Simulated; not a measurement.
For GaSe (P-6m2, No. 187), PBE (PAW) gives:

| Quantity | Value |
|---|---|
| lattice constant a | 3.815 Å |
| c axis length | 18.153 Å |

### Question
What does r²SCAN-D4 (plane waves, PAW) give for the same quantities?

### Answer

- lattice constant a: 3.757 Å (decreases by 1.5 %)
- lattice parameter c: 16.111 Å (shrinks by 11 %)

Changes are worked out from the printed values.

Unless a cell is named, each level is at its own relaxed cell (PBE 28.60, r²SCAN-D4 24.62 Å³/atom).

Caveats: the cell comes from a level without a dispersion term, which matters for the spacing of layers, chains or molecules (PBE). The program's density-functional and Hartree–Fock values are scalar-relativistic unless marked +SOC, with PAW data made under PBE.
